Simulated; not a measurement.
Start of a relaxation of (GaP)4/(GaAs)2 wurtzite (11-20) superlattice on GaAs (GaP and GaAs held in this type, which need not be the stable form):

```
CELL_PARAMETERS angstrom
      7.01270     0.00000     0.00000
      0.00000     6.67414     0.00000
      0.00000     0.00000    11.57281
ATOMIC_POSITIONS crystal
  Ga 0.00000 0.00000 0.00000
  P  0.00000 0.37600 0.00000
  Ga 0.66667 0.50000 0.00000
  P  0.66667 0.87600 0.00000
  Ga 0.50000 0.00000 0.16250
  P  0.50000 0.37600 0.16250
  Ga 0.16667 0.50000 0.16250
  P  0.16667 0.87600 0.16250
  Ga 0.00000 0.00000 0.32501
  P  0.00000 0.37600 0.32501
  Ga 0.66667 0.50000 0.32501
  P  0.66667 0.87600 0.32501
  Ga 0.50000 0.00000 0.48751
  P  0.50000 0.37600 0.48751
  Ga 0.16667 0.50000 0.48751
  P  0.16667 0.87600 0.48751
  Ga 0.00000 0.00000 0.65626
  As 0.00000 0.37600 0.65626
  Ga 0.66667 0.50000 0.65626
  As 0.66667 0.87600 0.65626
  Ga 0.50000 0.00000 0.83125
  As 0.50000 0.37600 0.83125
  Ga 0.16667 0.50000 0.83125
  As 0.16667 0.87600 0.83125
```

Calculation: PBE (plane waves to 420 eV, PAW). Scalar-relativistic, without spin–orbit coupling. Its k-point mesh 5×5×3, Fermi–Dirac width 0.01 eV.

Held fixed: cell quantities a, b, angles; free forces relaxed under 0.02 eV/Å.

Task: What does it relax into, and how much energy is released?

Result: The energy falls by 0.234 eV, and the end has space group Pca2_1, which the start had and the run cannot lower.

```
CELL_PARAMETERS angstrom
      7.01270     0.00000     0.00000
      0.00000     6.67414     0.00000
      0.00000     0.00000    11.67384
ATOMIC_POSITIONS crystal
  Ga 0.99617 0.00605 0.00085
  P  0.99435 0.37443 0.99973
  Ga 0.67050 0.50605 0.00085
  P  0.67232 0.87443 0.99973
  Ga 0.49894 0.00490 0.16182
  P  0.49546 0.37637 0.16239
  Ga 0.16773 0.50490 0.16182
  P  0.17121 0.87637 0.16239
  Ga 0.99894 0.00490 0.32569
  P  0.99546 0.37637 0.32513
  Ga 0.66773 0.50490 0.32569
  P  0.67121 0.87637 0.32513
  Ga 0.49617 0.00605 0.48667
  P  0.49435 0.37443 0.48778
  Ga 0.17050 0.50605 0.48667
  P  0.17232 0.87443 0.48778
  Ga 0.00757 0.99436 0.65430
  As 0.99755 0.37188 0.65679
  Ga 0.65909 0.49436 0.65430
  As 0.66911 0.87188 0.65679
  Ga 0.50757 0.99436 0.83321
  As 0.49755 0.37188 0.83072
  Ga 0.15909 0.49436 0.83321
  As 0.16911 0.87188 0.83072
```
